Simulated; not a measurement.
Start from MoTe₂ (space group P6_3/mmc, No. 194; a = 3.4967 Å, c = 13.6973 Å; layered, stacked along the Cartesian z axis).

Computed with an electronic-structure code, PBE-D3(BJ), PAW, cutoff 420 eV, without spin-orbit coupling, earlier PAW set.

Carriers are added at fixed cell with a uniform background; the Fermi–Dirac width is that of 300 K.

One change was made to it. Results:

The Fermi level relative to the doped band's edge (positive inside the band; to 0.05 eV) is +0.50 eV; the gap between the host's bands decreases by 0.03 eV, from 0.60 eV to 0.57 eV; the gap character remains indirect, Γ → k = (0.200, 0.200, 0) in the run's primitive reciprocal basis.

**Question.** What was done to the base?
(A) electrons 5.0×10^21 cm⁻³
(B) holes 2.0×10^21 cm⁻³
(C) holes 3.0×10^21 cm⁻³

**Answer.** A, electrons 5.0×10^21 cm⁻³. For comparison, the Fermi level from band edge in the other runs: holes 3.0×10^21 cm⁻³ gives +0.25 eV; holes 2.0×10^21 cm⁻³ gives +0.20 eV.

Charged cell with a jellium background: band edges are those of the host's band count, energies are not comparable with the neutral cell, and many-body gap narrowing is missing. Spin-orbit coupling, missing from the scalar runs, can matter with Te. Stability against distortions was not tested. The D3 term's C6 switches between coordination references near this geometry, which can add small steps to energies.
